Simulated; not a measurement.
Some atoms of an NVE trajectory of composition Si15Sb, cell Si60Sb4, first heated far above this temperature, then brought to it, at a temperature that wasn't checked against the liquidus, so perhaps supercooled [in the run: all Sb and 97% of the Si atoms moved away from where they started, as in a liquid; mean temperature 1521 K (target 1500 K); density 2.90 g/cm³]; time step 2.0 fs, velocity Verlet. Calculation: PBE (plane waves, PAW). On the run's last frame a denser k-mesh moved the forces by 0.108 eV/Å rms, the static pressure by 0.15 GPa and the free energy by 3 meV/atom, which is about how far such values are converged.

| atom | mass (u) | x y z (Å) | v (Å/fs) | F (eV/Å) |
|---|---|---|---|---|
| Si2 | 28.085 | 6.32408 7.84753 5.84892 | 0.003635 0.004259 -0.006122 | -0.7473 0.5438 0.1913 |
| Si9 | 28.085 | -8.32902 0.31304 6.12981 | 0.001224 -0.002980 0.003499 | -0.5597 0.0551 0.4926 |
| Si19 | 28.085 | 1.61676 8.89020 1.05116 | 0.000616 -0.006869 -0.008266 | -0.6659 0.0874 -0.2397 |
| Si20 | 28.085 | 12.60763 6.25049 -1.88580 | 0.007101 -0.011007 0.011196 | -0.5164 -0.3268 -0.9465 |
| Si21 | 28.085 | 7.81091 5.80095 1.36322 | -0.007347 -0.011753 -0.005363 | 0.2715 -0.0944 -0.0777 |
| Si26 | 28.085 | 1.59081 8.20002 5.86110 | 0.001715 0.013968 0.000922 | 0.2068 0.1221 0.8976 |
| Si27 | 28.085 | 3.51380 -2.68003 8.57138 | -0.008686 0.003488 0.006407 | -0.6465 0.4846 -0.1855 |
| Si58 | 28.085 | 3.98649 5.71656 4.59583 | -0.008509 -0.011158 -0.004876 | -0.2479 -0.1056 0.0862 |

### Question
Give their positions one step later.

### Answer
x' = x + vΔt + FΔt²/(2m), with 1 eV/(Å·u) = 0.0096485 Å/fs².
```csv
atom,x' y' z' (Å)
Si2,6.33083 7.85642 5.83681
Si9,-8.32696 0.30712 6.13715
Si19,1.61753 8.87652 1.03447
Si20,12.62148 6.22825 -1.86406
Si21,7.79640 5.77738 1.35244
Si26,1.59439 8.22804 5.86356
Si27,3.49598 -2.67272 8.58407
Si58,3.96930 5.69417 4.58613
```
